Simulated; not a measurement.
**Effect of V → Co on VBiO4**

Start from VBiO₄ (space group I4_1/a, No. 88; a = 5.1660 Å, c = 11.7795 Å).

Perturbation: Co takes the place of V on all its sites, then cell and atoms are relaxed.

The values are results of PBE, PAW, 420 eV (no spin-orbit coupling), earlier PAW set, not measurements. Γ-centred 10×10×10 mesh, Fermi–Dirac width 0.05 eV, for the changed cell.

The volume per atom decreases by 0.35 Å³ (13.10 Å³ → 12.75 Å³) and the c/a ratio rises by 0.0504 (2.280 → 2.331). The shortest interatomic distance shrinks by 0.013 Å (1.736 Å → 1.723 Å) and the band gap goes from 2.26 eV to zero.

Final structure:

```
CELL_PARAMETERS angstrom
     -2.54099     2.54099     5.92192
      2.54099    -2.54099     5.92192
      2.54099     2.54099    -5.92192
ATOMIC_POSITIONS crystal
  Bi 0.75000 0.25000 0.50000
  Bi 0.00000 0.00000 0.00000
  Co 0.25000 0.75000 0.50000
  Co 0.50000 0.50000 0.00000
  O  0.04893 0.95002 0.36292
  O  0.58710 0.68601 0.63708
  O  0.70002 0.83710 0.40109
  O  0.43601 0.29893 0.59891
  O  0.70107 0.29998 0.13708
  O  0.16290 0.56399 0.86292
  O  0.04998 0.41290 0.09891
  O  0.31399 0.95107 0.90109
```

With Bi present, leaving out spin-orbit coupling can change the band edges. Whether these cells are dynamically stable was not tested. As relaxed here, CoBiO4 is a hypothetical phase, not in the database extracts checked. Starting moments died away, wholly or in part, for V → Co and the base; another magnetic solution may exist. No Hubbard U is applied and the magnetic state is the run's own (CoBiO4 non-magnetic); small cells can't hold the antiferromagnetic order that many such compounds have, so gaps and moments can be off. The final runs are not spin-polarised.
